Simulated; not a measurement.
Base system: ZnSe in the zinc blende structure (space group F-43m, No. 216; a = 5.733 Å).

Calculations: PBE/PAW, no spin-orbit coupling.

Its conduction minimum is a single valley at Γ with mass 0.090 mₑ.

The change: electron doping at 1.0×10^22 cm⁻³ (0.471 per cell), with a uniform compensating background at fixed cell and a 300 K Fermi–Dirac width.

Where would a parabolic band put the Fermi level, and where does the calculation put it?

k_F = (3π²n)^(1/3) = 0.667 Å⁻¹, so ħ²k_F²/2m = 19 eV above the band edge at zero temperature. The calculation gives 2.20 eV (to 0.05 eV): the band is strongly non-parabolic or higher valleys fill at this density.

Charged cell with a jellium background: band edges are those of the host's band count, and energies are not comparable with the neutral cell. Masses are band curvatures over ±0.01 Å⁻¹ around the edge. Relaxations can't break the symmetry they start with, and stability was not tested.
